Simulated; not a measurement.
Consider this model of liquid or glassy (it is in mid-quench) B$_{30}$O$_{45}$. The frame is taken from the quench, at a set temperature of 1595 K (mean kinetic temperature of the ramp that ends there 1592 K), run with the CHGNet potential and a short-range wall. O atoms were pushed apart under 1.9 Å during the dynamics, to hinder bonds among them. The volume is set by the preparation, not predicted. It is a model cell: composition and starting density were chosen by hand, and all elements were melted together. The stretch lasted under a few ps.

```
CELL_PARAMETERS angstrom
      9.41765     0.00000     0.00000
      0.00000     9.41765     0.00000
      0.00000     0.00000     9.41765
ATOMIC_POSITIONS crystal
  B  0.12328 0.04220 0.01448
  B  0.19663 0.35871 0.14895
  B  0.40559 0.21356 0.79726
  B  0.07628 0.97524 0.54713
  B  0.78993 0.21383 0.61767
  B  0.18412 0.06755 0.76004
  B  0.87715 0.83003 0.15334
  B  0.46294 0.20345 0.39570
  B  0.64092 0.61179 0.12806
  B  0.35669 0.98132 0.39568
  B  0.13921 0.48410 0.90532
  B  0.48938 0.69500 0.95350
  B  0.49086 0.86998 0.59885
  B  0.09694 0.44148 0.40784
  B  0.72051 0.35976 0.07441
  B  0.92386 0.18702 0.02572
  B  0.08210 0.72751 0.02198
  B  0.78267 0.11404 0.86010
  B  0.71515 0.67164 0.38933
  B  0.74010 0.80243 0.58027
  B  0.45453 0.39713 0.57605
  B  0.24883 0.89821 0.15613
  B  0.44368 0.65751 0.69795
  B  0.89481 0.00044 0.34166
  B  0.68872 0.13777 0.36347
  B  0.12994 0.49767 0.64909
  B  0.98922 0.73284 0.61870
  B  0.84672 0.46089 0.50538
  B  0.46218 0.31758 0.05004
  B  0.65883 0.88907 0.00890
  O  0.38764 0.78681 0.68270
  O  0.42595 0.29112 0.66324
  O  0.18371 0.77586 0.10831
  O  0.96175 0.04098 0.45738
  O  0.15221 0.35620 0.29503
  O  0.59950 0.30924 0.11207
  O  0.10587 0.62605 0.91959
  O  0.63728 0.86389 0.64684
  O  0.19167 0.44392 0.77305
  O  0.32777 0.13946 0.38886
  O  0.18806 0.44634 0.52143
  O  0.48114 0.35039 0.44480
  O  0.73970 0.51569 0.08872
  O  0.94231 0.73720 0.06561
  O  0.26537 0.01220 0.08032
  O  0.32778 0.90320 0.28539
  O  0.04747 0.60961 0.62224
  O  0.55480 0.13678 0.31412
  O  0.12242 0.36731 0.00122
  O  0.84498 0.35218 0.62933
  O  0.96213 0.49388 0.42980
  O  0.85752 0.76088 0.65746
  O  0.46872 0.95507 0.48948
  O  0.31628 0.10517 0.81111
  O  0.49361 0.62684 0.82192
  O  0.46449 0.54049 0.58274
  O  0.18599 0.05220 0.61272
  O  0.72284 0.20358 0.48782
  O  0.10486 0.01025 0.86280
  O  0.83505 0.26645 0.10484
  O  0.01998 0.09629 0.09622
  O  0.72470 0.12972 0.72336
  O  0.05801 0.84831 0.60615
  O  0.46656 0.28599 0.91736
  O  0.91614 0.18803 0.87704
  O  0.52621 0.84302 0.97861
  O  0.72441 0.80960 0.12117
  O  0.63045 0.63323 0.28137
  O  0.80699 0.10105 0.28802
  O  0.73117 0.82016 0.43756
  O  0.94498 0.88318 0.25739
  O  0.48746 0.62606 0.07383
  O  0.35301 0.32469 0.15100
  O  0.75317 0.56720 0.48750
  O  0.71336 0.02207 0.94507
```

All values below come from PBE-D3(BJ), scalar-relativistic without spin-orbit coupling (plane waves to 420 eV, PAW). Sampling: the zone centre alone; Fermi-Dirac width 0.1 eV; no spin polarisation.

Task: What static pressure (without the ions' kinetic part) does the frame have on this sampling and cutoff?

Result: 1.27 GPa

Task: Give the forces on the atoms.

Result: 
| atom | Fx | Fy | Fz |
|---|---|---|---|
| B1 | 3.06 | -0.58 | -2.05 |
| B2 | 2.38 | -0.92 | 0.66 |
| B3 | 0.63 | 4.71 | -1.44 |
| B4 | -1.89 | 1.57 | 0.41 |
| B5 | -3.02 | 2.24 | -1.00 |
| B6 | 3.15 | -1.19 | -1.15 |
| B7 | -2.67 | -3.24 | -2.94 |
| B8 | -4.35 | 3.97 | 0.86 |
| B9 | -2.61 | -0.20 | 3.77 |
| B10 | 1.38 | 5.18 | -0.41 |
| B11 | -0.05 | -0.65 | 0.12 |
| B12 | 1.48 | 2.06 | -1.30 |
| B13 | 0.95 | -0.68 | 1.96 |
| B14 | 0.90 | -2.11 | -0.14 |
| B15 | 2.84 | 2.54 | 2.49 |
| B16 | -0.08 | 0.99 | 0.13 |
| B17 | -1.65 | -2.23 | 1.03 |
| B18 | 0.45 | 0.05 | -2.98 |
| B19 | -1.24 | -0.02 | 0.23 |
| B20 | 2.77 | 0.58 | 1.03 |
| B21 | 0.18 | 0.51 | -1.04 |
| B22 | 1.85 | -1.76 | 2.65 |
| B23 | 0.26 | -3.82 | -3.53 |
| B24 | 0.36 | -0.03 | -1.72 |
| B25 | 1.47 | 1.30 | 0.69 |
| B26 | 2.50 | -0.24 | -1.11 |
| B27 | -2.07 | -0.70 | 1.29 |
| B28 | -0.31 | -1.05 | 2.32 |
| B29 | 0.15 | -0.66 | 3.85 |
| B30 | -0.01 | 1.62 | 0.19 |
| O31 | 0.72 | 2.70 | -3.45 |
| O32 | -0.88 | -3.51 | 5.27 |
| O33 | 1.57 | 0.98 | 0.66 |
| O34 | 4.32 | -1.22 | 3.67 |
| O35 | -1.12 | 1.89 | -2.85 |
| O36 | -3.30 | -0.32 | -0.44 |
| O37 | 0.74 | -0.54 | 0.35 |
| O38 | -5.06 | 0.37 | 2.60 |
| O39 | -1.76 | 0.60 | -0.46 |
| O40 | 0.86 | -2.46 | 1.18 |
| O41 | -0.55 | -0.60 | 0.45 |
| O42 | 0.53 | -3.22 | -3.35 |
| O43 | 0.50 | -1.91 | -2.00 |
| O44 | 1.20 | 0.21 | -2.03 |
| O45 | -3.68 | 2.67 | -2.92 |
| O46 | -1.84 | -3.13 | -1.05 |
| O47 | 0.94 | -1.64 | 2.31 |
| O48 | 2.84 | -1.07 | -1.17 |
| O49 | 1.71 | 1.76 | 3.10 |
| O50 | 0.81 | 1.38 | -1.57 |
| O51 | 1.61 | -2.14 | -3.17 |
| O52 | -3.97 | -0.56 | 0.39 |
| O53 | -1.59 | -1.04 | 0.30 |
| O54 | 0.90 | 0.80 | 0.40 |
| O55 | 0.74 | -0.98 | 4.24 |
| O56 | -0.94 | 4.60 | 3.23 |
| O57 | -2.58 | 0.41 | 0.02 |
| O58 | -0.29 | -0.95 | 0.39 |
| O59 | -1.38 | -0.33 | 2.68 |
| O60 | 0.37 | 1.72 | -1.48 |
| O61 | 0.10 | 0.58 | -0.68 |
| O62 | 1.95 | 0.62 | 0.37 |
| O63 | 4.35 | 3.59 | -2.10 |
| O64 | -1.19 | -1.64 | -4.75 |
| O65 | -2.57 | -0.96 | 1.49 |
| O66 | -0.08 | -0.15 | -2.28 |
| O67 | 0.79 | 2.63 | -1.39 |
| O68 | 0.73 | 0.17 | -1.09 |
| O69 | -1.18 | -2.55 | -1.15 |
| O70 | 0.66 | -3.39 | -2.86 |
| O71 | 0.56 | 2.72 | 3.54 |
| O72 | 2.32 | -2.34 | 1.61 |
| O73 | -2.83 | 1.25 | -1.58 |
| O74 | -1.62 | 0.11 | 0.50 |
| O75 | -0.23 | -2.42 | 2.24 |
(forces in eV/Å)
